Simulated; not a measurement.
How the equilibrium lattice constant a of rock-salt ZnSe (model structure) moves with the method

No measured value is used here.

| level (code) | value (Å) |
|---|---|
| LDA | 5.213 |
| PBE | 5.368 |
| PBEsol | 5.270 |
| r²SCAN | 5.316 |
| HSE06 | 5.332 |

HSE06: hybrids on metals are sensitive to the k mesh and can open a false gap. K meshes differ between the levels. The program's density-functional and Hartree–Fock values are scalar-relativistic unless marked +SOC, with PAW data made under PBE.

A model structure was made by putting elements into a prototype or built by hand; it is no filed structure, need not be a known phase, and can be a saddle point held by its symmetry.

The program is an electronic-structure code.
